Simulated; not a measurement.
Starting geometry of a relaxation of a model of amorphous Si30N44Ti3, as a machine-learned potential (CHGNet) left it. It is a model cell: composition and starting density were chosen by hand, and all elements were melted together.

```
Ti3N44Si30
1.0
    9.55219     0.00000     0.00000
    0.00000     9.55219     0.00000
    0.00000     0.00000     9.55219
Si N Ti
30 44 3
Direct
  0.25868   0.44599   0.10694
  0.55957   0.83440   0.59133
  0.25255   0.69242   0.93684
  0.98865   0.47202   0.52592
  0.41997   0.32802   0.64709
  0.49942   0.56859   0.42548
  0.66766   0.12017   0.61508
  0.37936   0.01542   0.61278
  0.74806   0.35676   0.41169
  0.75733   0.65524   0.90788
  0.20524   0.44354   0.78907
  0.83776   0.38037   0.09361
  0.19835   0.61469   0.55567
  0.00488   0.65229   0.05977
  0.02506   0.29239   0.27676
  0.07839   0.00896   0.13189
  0.80080   0.88295   0.11083
  0.09766   0.22985   0.95736
  0.79628   0.99988   0.41580
  0.37676   0.09048   0.08478
  0.60999   0.21079   0.90595
  0.11405   0.21608   0.63082
  0.00990   0.76912   0.32797
  0.72203   0.58501   0.65810
  0.52073   0.88979   0.91677
  0.53797   0.36145   0.17358
  0.48253   0.49287   0.89032
  0.07091   0.92959   0.57842
  0.00639   0.76191   0.75183
  0.90162   0.06028   0.83751
  0.38113   0.97388   0.21967
  0.73347   0.13536   0.79092
  0.86589   0.54168   0.00708
  0.72061   0.95236   0.25856
  0.58855   0.42365   0.34264
  0.19599   0.36798   0.25615
  0.68493   0.81127   0.98181
  0.20254   0.09001   0.01978
  0.84493   0.68278   0.74820
  0.95566   0.90722   0.43811
  0.13138   0.85750   0.22057
  0.45811   0.69285   0.30040
  0.08513   0.11938   0.27697
  0.48691   0.16684   0.59214
  0.92082   0.99374   0.02091
  0.42180   0.22598   0.19471
  0.32983   0.57336   0.82462
  0.50713   0.33179   0.81104
  0.19974   0.05991   0.57297
  0.86429   0.38407   0.27773
  0.19149   0.37866   0.95360
  0.02154   0.19466   0.79526
  0.06122   0.61333   0.42198
  0.63004   0.56893   0.82191
  0.69209   0.94969   0.55636
  0.37827   0.80502   0.99340
  0.04325   0.30237   0.48348
  0.47434   0.89702   0.73850
  0.90025   0.74160   0.18283
  0.36420   0.50085   0.53323
  0.67225   0.30893   0.05412
  0.18619   0.61281   0.10052
  0.96671   0.93662   0.72570
  0.42724   0.89913   0.48772
  0.97660   0.27237   0.08099
  0.25593   0.29796   0.69785
  0.15109   0.77673   0.63152
  0.80688   0.46461   0.55105
  0.44040   0.47851   0.07186
  0.75967   0.18104   0.46856
  0.60531   0.66691   0.54627
  0.09127   0.51683   0.67119
  0.51288   0.06667   0.96785
  0.07738   0.73371   0.91214
  0.26678   0.18915   0.32663
  0.30997   0.77736   0.18636
  0.52577   0.88592   0.31741
```

The numbers are results of PBE, scalar-relativistic without spin-orbit coupling (plane waves to 420 eV, PAW), not measurements. Sampling: the zone centre alone; Fermi-Dirac width 0.02 eV; no spin polarisation. The cell may change its shape at fixed volume.

Neighbours within Si-Si 2.60 Å, Si-N 2.08 Å, Si-Ti 2.78 Å, N-N 1.70 Å, N-Ti 2.54 Å, Ti-Ti 3.12 Å count as bonded. Two cations that share two anions don't count as bonded, nor two that share one unless they lie closer than Si-Si 2.38 Å, Si-Ti 2.71 Å, Ti-Ti 3.04 Å.

What does the relaxation do?

The energy falls by 40 meV/atom in 14 steps, and the largest force component goes from 1.12 to 0.020 eV/Å. Self-consistency was reached. Stress components of up to 0.3 GPa stay. Mean coordination at one set of cut-offs (metal atoms count anions alone where O, N, F or Cl are present): Si 4.07 to 4.03, N 3.02 to 3.05, Ti 4.00 to 4.67.

Which 12 atoms move most, and how (Å, apart from the cell's own change and a common shift)?


```
atom     dx     dy     dz
----  -----  -----  -----
N31    0.28  -0.32  -0.27
Ti75  -0.27   0.24   0.28
Si15  -0.11  -0.05  -0.36
N46   -0.08  -0.11   0.30
N57    0.26   0.06   0.09
N36   -0.24   0.04  -0.12
Si26  -0.10  -0.17   0.13
N65   -0.16  -0.03  -0.14
Ti77   0.11  -0.16   0.01
N56   -0.08  -0.03  -0.18
N69   -0.10  -0.17   0.01
N74   -0.13  -0.08  -0.12
```
